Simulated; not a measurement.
zinc blende AlN, (110) cell, strained to BP (AlN held in this type, which need not be the stable form; held in plane at the lattice of BP): strain +3.30 and +3.30 % in plane, -1.30 % along the normal after relaxing.

```yaml
crystal:
  lattice:
    - [3.21619, 0.00000, 0.00000]
    - [0.00000, 4.54849, 0.00000]
    - [0.00000, 0.00000, 3.07287]
  atoms:
    - { symbol: Al, position: [0.00000, 0.00228, 0.00000] }
    - { symbol: N, position: [0.50000, 0.24772, 0.00000] }
    - { symbol: Al, position: [0.50000, 0.50228, 0.50000] }
    - { symbol: N, position: [0.00000, 0.74772, 0.50000] }
```

Values marked by level come from PBE (plane waves to 420 eV, PAW); r2SCAN (plane waves to 500 eV, PAW); HSE06 (plane waves to 420 eV, PAW). Geometries and values that name no level are of the first. Spin–orbit coupling is left out; PBE gaps are too small against experiment. Its k-point mesh 10×7×10, Fermi–Dirac width 0.01 eV. HSE06 ran on meshes of its own (6×5×7); its edges and gaps are taken over the mesh and over extra points off it, mostly where PBE has its edges.

All levels ran on one geometry.

```csv
level,mesh,gap (eV),valence edge over the mean potential (eV),conduction edge (eV)
PBE,10×7×10,3.03,3.30,6.33
r2SCAN,10×7×10,3.62,3.05,6.66
HSE06,6×5×7,(withheld),(withheld),(withheld)
```

Some entries are withheld; supply them.


- HSE06, gap (eV): 4.23
- HSE06, valence edge over the mean potential (eV): 2.38
- HSE06, conduction edge (eV): 6.61
